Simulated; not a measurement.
**Effect of Cu on a P site on P**

Start from a 24-atom supercell of P in the black-P type structure (space group Cmce, No. 64; a = 3.322 Å, b = 10.195 Å, c = 4.163 Å; layered, stacked along the Cartesian y axis) at its relaxed geometry.

Perturbation: a neutral Cu on a P site, atoms relaxed at fixed cell, starting from a slightly rattled geometry.

Calculations: PBE-D3(BJ), PAW, 420 eV (no spin-orbit coupling). k-mesh 5×5×4 (Γ-centred); smearing 0.05 eV (Fermi–Dirac). Both displacements below are relative to the host atoms' median displacement (taken for each Cartesian component), so they differ slightly from the plain distances to the perfect cell's sites.

```csv
quantity,base,changed,shift
largest displacement of a host atom from its site in the perfect cell,–,0.17 Å,–
shift of the substituted atom off its lattice site,–,0.21 Å,–
```

Final structure:

```
CuP23
1.0
    4.98366    -5.09748     0.00000
    4.98366     5.09748     0.00000
    0.00000     0.00000     8.32602
Cu P
1 23
Direct
  0.55282   0.78037   0.01570
  0.55986   0.77316   0.54448
  0.90237   0.10515   0.03337
  0.88365   0.10827   0.54513
  0.22799   0.43053   0.03337
  0.22472   0.44928   0.54512
  0.76732   0.56566   0.45626
  0.77252   0.56038   0.96694
  0.09529   0.89905   0.47046
  0.11711   0.88971   0.96254
  0.43400   0.23768   0.47046
  0.44337   0.21575   0.96253
  0.05985   0.27317   0.21046
  0.06011   0.27285   0.71850
  0.38437   0.60980   0.19781
  0.40780   0.60172   0.72869
  0.72314   0.94888   0.19791
  0.73118   0.92527   0.72873
  0.26895   0.06406   0.29535
  0.27468   0.05831   0.77817
  0.59173   0.40117   0.28168
  0.61924   0.38234   0.78960
  0.93170   0.74139   0.28170
  0.95051   0.71379   0.78965
```

The cell is small, so the values are those of an ordered compound at a high defect concentration; dilute-limit values will differ. All final runs are without spin polarisation. The defect cell is not spin-polarised.
